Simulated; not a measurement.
**N on the (10-10) surface of alpha quartz (every outer O closed by H; a constructed slab, bottom: O), one in a cell of 28 Å², started at the site 'over H at depth 0.9 Å'**

Host crystal: alpha quartz, with a band gap (PBE, scalar-relativistic without spin-orbit coupling).

All values below come from PBE (plane waves to 420 eV, PAW).

Set-up: 28 atoms, 12.2 Å thick at the start with caps and adatoms under the adsorbate (thin: gaps and levels are the slab's own); mesh 4x4x1; 0.01 eV smearing; dipole correction on; 13 atoms held, the rest relaxed; no symmetry held; spin-polarised, ending with about 1.0 μB a cell; orders that need a larger cell were not tried, no spin-orbit, no U, no dispersion correction. At the end it is bonded to O. In PBE it is, or lies within 0.03 eV of, the lowest of the starts that converged.

```
Item                                                                                                                                                                                Result
---------------------------------------------------------------------------------------------------  -------------------------------------------------------------------------------------
energy of the end state, in which the adsorbate took H from the surface, giving HN, against ½ N2(g)                                                                                3.34 eV
gap of the slab on its k-mesh                                                                                                                                                      1.87 eV
highest filled level below the top vacuum level                                                                                                                                    5.52 eV
change of the step from the bottom to the top vacuum level, against the clean slab                                                                                                 0.59 eV
energy released by relaxation                                                                                                                                                      5.24 eV
height of the binding atom over the mean of the host atoms within 0.3 Å of the top one                                                                                            -0.151 Å
magnetic moment of the cell                                                                                                                                                        1.00 μB
largest move of a host atom (the H that the adsorbate took)                                                                                                                         2.26 Å
caution                                                                                                   the clean host was not checked against rearrangement in a larger or rattled cell
caution                                                                                              the host itself rearranges in this cell, so the energy holds part of a reconstruction
note                                                                                                                       in the relaxation the adsorbate left its starting site by 1.6 Å
cost                                                                                                                                                about 60 core-minutes (a rough figure)
```

A negative adsorption energy means that the adsorbate is more stable on the surface than in its reference.
